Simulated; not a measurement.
## A hop of interstitial Na in zinc-blende AlP, charge state +1

Consider interstitial Na in zinc-blende AlP, charge state +1. Method: PBE, PAW (plane waves to 420 eV).

Cell of 64 host sites held at the relaxed PBE lattice; a 2×2×2 k-point mesh shifted by half a step; Fermi-Dirac width 0.01 eV, spin-restricted; finite-size errors left in. Static, classical nuclei. The charge state is imposed; whether it is stable for some Fermi level was not computed. Sites that were not tried may lie lower.

Barriers: single points on a 3×3×3 k-point mesh shifted by half a step at the bands' geometries.

```csv
Route,Start site over the lowest site run (eV),Hop (Å),Forward barrier (eV),Backward barrier (eV),Neighbours at the start,Neighbours at the saddle,Saddle order,"Forward, on the band's own sampling (eV)"
Na moves alone to another site,0.05,2.39,0.99,1.04,6 Al at 2.86; 4 P at 2.48 Å,3 Al at 2.55; 3 P at 2.44 Å,"not checked, on a symmetry element",0.99
```

Paths come from CI-NEB runs.  A band can be held on a symmetry element, so unchecked saddle points there may be too high.

The whole set of runs took about 2.2 core-hours (a rough figure).
